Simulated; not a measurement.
(C,Si,Ge,Sn): SnCGeSi

A 16-atom cell of (C,Si,Ge,Sn) started in the diamond structure, site fractions C 0.250, Si 0.250, Ge 0.250, Sn 0.250, short-range order +0.04 among the nearest mixed sites of the first mixed sublattice (0 is random, a negative value favours unlike neighbours), space group P1 at the end, its cell sheared by up to 5° against the end member's.

Levels used, each named beside its values: PBE (plane waves to 420 eV, PAW); PBE with spin-orbit coupling (plane waves to 420 eV, PAW); HSE06 (plane waves to 420 eV, PAW). Geometries and values that name no level are of the first. Values not marked SOC have no spin–orbit coupling. Its k-point mesh 4×4×4, Fermi–Dirac width 0.01 eV. HSE06 ran on meshes of its own (3×3×3); its edges and gaps are taken over the mesh and over extra points off it, mostly where PBE has its edges.

volume per atom: 20.84 Å³
Ge–Si bonds (within 1.22 times the sum of covalent radii): 2.428 Å on average, from 2.367 to 2.550 (5)
Si–Sn bonds (within 1.22 times the sum of covalent radii): 2.728 Å on average, from 2.642 to 2.889 (5)
Ge–Sn bonds (within 1.22 times the sum of covalent radii): 2.739 Å on average, from 2.644 to 2.810 (4)
C–Ge bonds (within 1.22 times the sum of covalent radii): 2.031 Å on average, from 1.991 to 2.063 (3)
check of the structure type: not passed: over a tenth of the atoms count other neighbours than the ideal type within 1.2 times their shortest bond (scaled by covalent radii), so no mixing enthalpy is given
PBE gap over the mesh and listed points off it: closed or nearly so
HSE06 gap (3×3×3 mesh): closed
PBE+SOC gap over the mesh and listed points off it: closed or nearly so

```yaml
crystal:
  lattice:
    - [-0.00860, 6.18126, 5.72801]
    - [5.34891, 0.24151, 5.48791]
    - [5.19933, 5.75500, 0.37128]
  atoms:
    - { symbol: Ge, position: [0.41479, 0.33890, 0.42513] }
    - { symbol: Sn, position: [0.31151, 0.52237, 0.86449] }
    - { symbol: C, position: [0.24075, 0.75188, 0.44476] }
    - { symbol: Sn, position: [0.34564, 0.83461, 0.95750] }
    - { symbol: Sn, position: [0.94437, 0.38082, 0.31857] }
    - { symbol: Si, position: [0.87716, 0.39226, 0.86869] }
    - { symbol: C, position: [0.81597, 0.91684, 0.36871] }
    - { symbol: Ge, position: [0.89049, 0.91843, 0.81008] }
    - { symbol: Sn, position: [0.38455, 0.08051, 0.30306] }
    - { symbol: Si, position: [0.21648, 0.25843, 0.81485] }
    - { symbol: C, position: [0.31449, 0.65731, 0.30405] }
    - { symbol: C, position: [0.18999, 0.84107, 0.58605] }
    - { symbol: Si, position: [0.77614, 0.21401, 0.25854] }
    - { symbol: Ge, position: [0.72729, 0.30337, 0.75339] }
    - { symbol: Si, position: [0.79741, 0.80613, 0.22224] }
    - { symbol: Ge, position: [0.75296, 0.78307, 0.69989] }
```
